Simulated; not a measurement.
**KCl, response to strain**

Base system: KCl in the rock salt structure (space group Fm-3m, No. 225; a = 6.2427 Å).

Strains are applied to the cell and any free atomic positions relax.

Method: plane-wave PAW DFT at the PBEsol level (unnamed code 420 eV), no spin-orbit coupling.

```
isotropic strain (%)  pressure (GPa)
--------------------  --------------
-3                               2.1
-2.5                             1.7
-2                               1.3
-1.5                             0.9
-1                                 ?
0                                0.0
1                               -0.5
1.5                             -0.7
3                               -1.3
```

### Question
Fit P = P₀ − Bδ + Cδ² with δ = (1 + ε)³ − 1 to the rows shown and predict the withheld row.

### Answer
Least squares on the printed values gives P₀ = 0.0 GPa, B = 18.9 GPa, C = 54.9 GPa (largest residual 0.1 GPa); this predicts 0.6 GPa, and the run gives 0.6 GPa, in agreement.

No phonon test of stability was made.
